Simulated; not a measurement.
Base system: NbN in the rock salt structure (space group Fm-3m, No. 225; a = 4.412 Å; relaxed with 0.1 eV smearing).

Calculations: r2SCAN (PAW, spin-orbit coupling left out), earlier PAW set.

Base values:

- Pressure: 0.0 GPa
- Band gap: zero

It is then changed as follows: an isotropic linear strain of −0.72 %; the atoms relax in the strained cell.

Estimate the effect on the energy relative to the base, pressure and band gap.

The energy grows by 5.2 meV/atom; the pressure goes from zero to 7.3 GPa; the band gap is still zero.

Whether these cells are dynamically stable was not tested. The final runs are not spin-polarised.
